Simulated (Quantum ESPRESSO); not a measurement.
## A short convergence ladder for a (001) slab of WSi2 (cut from a parent of space group no. 139; 6 atoms in the cell)

```
CELL_PARAMETERS angstrom
      3.20037     0.00000     0.00000
      0.00000     3.20037     0.00000
      0.00000     0.00000    20.47942
ATOMIC_POSITIONS crystal
  Si 0.50000 0.50000 0.65819
  Si 0.00000 0.00000 0.34181
  W  0.00000 0.00000 0.59530
  Si 0.00000 0.00000 0.46760
  Si 0.50000 0.50000 0.53240
  W  0.50000 0.50000 0.40470
```

Base method: PBE, PseudoDojo stringent norm-conserving (PBE) pseudopotentials (plane waves; Quantum ESPRESSO 7.5).

Base settings: ecutwfc = 75 Ry; occupations = smearing; smearing = gaussian; degauss = 0.0073499 Ry; potentials = {Si: Si.upf, W: W.upf}; K_POINTS = automatic 5 5 1 0 0 0; conv_thr = 1e-10 Ry; mixing_beta = 0.5.

**The vacuum**

The mesh stays at the base's, so the ladder's end is converged at best in this setting alone.

Only quantities that move along the ladder and can be compared are tabulated.

| vacuum between outermost atoms (Å) | free energy less the last step's (meV/atom) | largest difference of a force vector from the last step's (eV/Å) |
|---|---|---|
| 3.0 | -73.12 | 0.751 |
| 5.0 | -4.69 | 0.055 |
| 14.0 | 0.05 | 0.000 |
| 30.0 | 0.00 | 0.000 |

Smallest vacuum between outermost atoms (Å) that holds the forces within 0.005 eV/Å of the last step, with all finer ones: 14.0; the step before is off by 0.055 eV/Å.

Smallest vacuum between outermost atoms (Å) that holds the free energy within 2 meV/atom of the last step, with all finer ones: 14.0; the step before is off by 4.7 meV/atom.

On the base run: the starting cell has typed, rounded lattice constants, without a prior relaxation at this level. The slab is cut from that crystal, and its faces are unrelaxed. Its lattice was rescaled by up to half a per cent. Spin polarisation is off. Without a gap this mesh is coarse (it stands for a supercell whose shortest in-plane vector is 16 Å).
